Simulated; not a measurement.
Hops of point defects in bcc W, each between lowest sites run for its defect: PBE bands (plane waves to 420 eV, PAW, climbing-image NEB) beside r2SCAN single points (500 eV) at the PBE geometries. Static nuclei, no finite-size correction. The rows are a random draw from the bands that converged and passed our checks of state and shape. Saddle orders were checked for a part of the study's bands only and are not shown. Vacancies start on their lattice site; split forms were not set up. Spin-orbit coupling is left out.

```json
[
 {"Row": "1", "Defect": "Si-vacancy pair (Si on W, W vacant), charge 0", "Route": "Si changes places with the vacancy (Si-vacancy distance between ideal sites 2.76 Å throughout)", "Hop (Å)": "2.39", "Cell and PBE mesh": "36 sites, 2×2×3 shifted", "r2SCAN k-points": "same mesh", "PBE barrier x (eV)": "0.31", "r2SCAN barrier y (eV)": "0.36"},
 {"Row": "2", "Defect": "Hf-vacancy pair (Hf on W, W vacant), charge 0", "Route": "Hf changes places with the vacancy (Hf-vacancy distance between ideal sites 2.76 Å throughout)", "Hop (Å)": "2.36", "Cell and PBE mesh": "36 sites, 2×2×3 shifted", "r2SCAN k-points": "same mesh", "PBE barrier x (eV)": "0.86", "r2SCAN barrier y (eV)": "0.89"},
 {"Row": "3", "Defect": "V-vacancy pair (V on W, W vacant), charge 0", "Route": "V changes places with the vacancy (V-vacancy distance between ideal sites 2.76 Å throughout)", "Hop (Å)": "2.73", "Cell and PBE mesh": "36 sites, 2×2×3 shifted", "r2SCAN k-points": "same mesh", "PBE barrier x (eV)": "1.23", "r2SCAN barrier y (eV)": "1.33"},
 {"Row": "4", "Defect": "Ag-vacancy pair (Ag on W, W vacant), charge 0", "Route": "Ag changes places with the vacancy (Ag-vacancy distance between ideal sites 2.76 Å throughout)", "Hop (Å)": "2.14", "Cell and PBE mesh": "36 sites, 2×2×3 shifted", "r2SCAN k-points": "same mesh", "PBE barrier x (eV)": "0.56", "r2SCAN barrier y (eV)": "0.64"},
 {"Row": "5", "Defect": "Zn-vacancy pair (Zn on W, W vacant), charge 0", "Route": "Zn changes places with the vacancy (Zn-vacancy distance between ideal sites 2.76 Å throughout)", "Hop (Å)": "2.28", "Cell and PBE mesh": "36 sites, 2×2×3 shifted", "r2SCAN k-points": "same mesh", "PBE barrier x (eV)": "0.36", "r2SCAN barrier y (eV)": "0.41"},
 {"Row": "6", "Defect": "Zr-vacancy pair (Zr on W, W vacant), charge 0", "Route": "Zr changes places with the vacancy (Zr-vacancy distance between ideal sites 2.76 Å throughout)", "Hop (Å)": "2.33", "Cell and PBE mesh": "36 sites, 2×2×3 shifted", "r2SCAN k-points": "same mesh", "PBE barrier x (eV)": "0.71", "r2SCAN barrier y (eV)": "0.70"},
 {"Row": "7", "Defect": "In-vacancy pair (In on W, W vacant), charge 0", "Route": "In changes places with the vacancy (In-vacancy distance between ideal sites 2.76 Å throughout)", "Hop (Å)": "2.10", "Cell and PBE mesh": "36 sites, 2×2×3 shifted", "r2SCAN k-points": "same mesh", "PBE barrier x (eV)": "0.45", "r2SCAN barrier y (eV)": "?"}
]
```

Question: Fit a straight line y = a x + b to rows 1 to 6, predict row 7, and compare with the computed value.

Answer: Means: x̄ = 0.672, ȳ = 0.722 eV. Sums: Sxx = 0.589, Sxy = 0.608 eV². So a = Sxy/Sxx = 1.032 and b = ȳ − a x̄ = 0.028 eV, with a scatter of 0.04 eV about the line. Row 7: 1.032 × 0.45 + 0.028 ≈ 0.49 eV. The computed r2SCAN value is 0.51 eV, +0.02 eV from the line, within the scatter. The line only summarises these rows of one host.
